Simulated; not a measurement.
A structure of anatase TiO2 (0 0 1) on silicon (0 0 1) (film strained to the substrate, started from cuts of the bulks and a machine-learned relaxation; slabs Si12 and Ti8O16, which can lie off the formulas) off equilibrium:

```xyz
36
Lattice="3.8679 0.0000 0.0455 0.0000 3.8679 0.0390 1.3964 0.3670 35.8409" Properties=species:S:1:pos:R:3 pbc="T T T"
Si     4.6621    -0.0608     2.2773
Si     2.7687    -0.1183     0.8841
Si     2.6111     1.8575     4.9969
Si     4.5770     1.8643     3.6546
Si     4.4909    -0.0930     7.7247
Si     2.5768    -0.0873     6.3382
Si     2.5232     1.8231    10.4458
Si     4.4725     1.8308     9.1061
Si     4.4370    -0.1446    13.1723
Si     2.5131    -0.1246    11.7853
Si     2.4999     1.5208    15.8529
Si     4.4381     1.7599    14.5514
Ti     0.6129     0.7276    18.0134
Ti     2.7681     0.6718    25.0624
O      4.6728     0.6719    25.4630
O      0.6175     2.7374    18.2934
O      2.5471     0.8371    17.4037
O      0.7616     0.7703    19.9020
Ti     2.6615     2.6230    22.7186
Ti     0.7666     2.7043    20.3364
O      2.6908     2.6874    20.7137
O      2.6843     0.6987    23.0756
O      0.7458     2.6418    22.2920
O      2.7430     2.6146    24.6861
Ti     4.6736     0.6695    27.4361
Ti     2.3353     0.7366    34.4208
O      4.2522     0.6518    35.0788
O      4.6470     2.5976    27.8479
O      2.7219     0.6693    27.0397
O      4.5808     0.6508    29.4244
Ti     2.6118     2.6173    32.1493
Ti     4.5597     2.5645    29.8123
O      2.6230     2.5804    30.1921
O      2.5841     0.6716    32.5421
O      4.5298     2.6044    31.8139
O      2.3411     2.5865    34.1820
```

The numbers are results of PBE (plane waves to 420 eV, PAW), not measurements. Spin–orbit coupling is left out; the runs are not spin-polarised. Its k-point mesh 6×6×1, Fermi–Dirac width 0.05 eV.

### Question
What forces act on the atoms (eV/Å, in the order given), and what is the pressure?

### Answer
```
atom      Fx      Fy      Fz
----  ------  ------  ------
Si1    0.101   0.360  -0.955
Si2   -0.158  -0.353   1.037
Si3    0.101   0.098  -0.005
Si4   -0.052  -0.097   0.017
Si5    0.021   0.037  -0.014
Si6    0.024  -0.026   0.027
Si7    0.003   0.015  -0.034
Si8    0.021  -0.053   0.006
Si9   -0.035  -0.033  -0.071
Si10   0.047  -0.150  -0.024
Si11  -0.020   0.283  -1.103
Si12   0.038  -0.340   0.924
Ti13  -0.046   0.168   1.030
Ti14  -0.032   0.014  -0.022
O15   -0.044   0.004  -0.021
O16    0.021  -0.235  -0.373
O17    0.166   0.356  -0.119
O18   -0.036  -0.111  -0.502
Ti19   0.026   0.002   0.231
Ti20   0.050   0.017   0.620
O21   -0.092   0.016  -0.208
O22   -0.030   0.015  -0.119
O23    0.003   0.005  -0.209
O24   -0.004   0.012  -0.022
Ti25  -0.035   0.007   0.041
Ti26   0.012  -0.454  -0.999
O27    0.147  -0.022   0.312
O28   -0.015  -0.004   0.029
O29   -0.035   0.004  -0.026
O30   -0.036   0.022   0.081
Ti31   0.048  -0.099  -0.629
Ti32  -0.016   0.010  -0.225
O33    0.002   0.004   0.248
O34   -0.070   0.173   0.546
O35   -0.121   0.043   0.247
O36    0.044   0.316   0.285
```

Pressure: -1.46 GPa.
